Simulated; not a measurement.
**GeO2: response to strain**

Start from GeO₂ in the rutile structure (space group P4_2/mnm, No. 136).

```xyz
6
Lattice="4.4281 0.0000 0.0000 0.0000 4.4281 0.0000 0.0000 0.0000 2.8842" Properties=species:S:1:pos:R:3 pbc="T T T"
Ge     0.0000     0.0000     0.0000
Ge     2.2140     2.2140     1.4421
O      1.3564     1.3564     0.0000
O      3.5704     0.8576     1.4421
O      0.8576     3.5704     1.4421
O      3.0717     3.0717     0.0000
```

Cartesian axes are those of the cell as printed.

Strains are applied to the cell and any free atomic positions relax; under biaxial strain the out-of-plane vector relaxes too; under stress the whole cell relaxes.

Level of theory: PBEsol, PAW, cutoff 420 eV, no SOC.

| case | electron mass | band gap | width of the top valence band | volume per atom |
|---|---|---|---|---|
| base | 0.20 mₑ along c, 0.24 mₑ across (at Γ) | 1.57 eV | 1.90 eV | 9.43 Å³ |
| biaxial strain −1.97 %, plane normal [001], relaxed out of plane | 0.21 mₑ out of plane, 0.25 mₑ in plane (at Γ) | 1.77 eV | 1.93 eV | 9.18 Å³ |
| biaxial strain +1.46 %, plane normal [001], relaxed out of plane | 0.20 mₑ out of plane, 0.24 mₑ in plane (at Γ) | 1.45 eV | 1.85 eV | 9.62 Å³ |
| biaxial strain +4.62 %, plane normal [001], relaxed out of plane | 0.20 mₑ out of plane, 0.24 mₑ in plane (at Γ) | 1.32 eV | 1.73 eV | 10.07 Å³ |
| isotropic strain −5.42 % | 0.32 mₑ along c, 0.40 mₑ across (at Γ) | 4.02 eV | 2.32 eV | 7.97 Å³ |
| uniaxial strain ε_yy = +4.68 % | 0.24 mₑ along x, 0.21 mₑ along y, 0.19 mₑ along z (at Γ) | 1.23 eV | – | 9.87 Å³ |
| uniaxial stress, 5 GPa compression along z | 0.21 mₑ along z, 0.26 mₑ across (at Γ) | 1.69 eV | 1.91 eV | 9.40 Å³ |
| uniaxial stress, 1 GPa tension along z | 0.20 mₑ along z, 0.24 mₑ across (at Γ) | 1.54 eV | 1.89 eV | 9.43 Å³ |

Masses are band curvatures over ±0.01 Å⁻¹ around the edge. Stability under load was not tested beyond the relaxation.
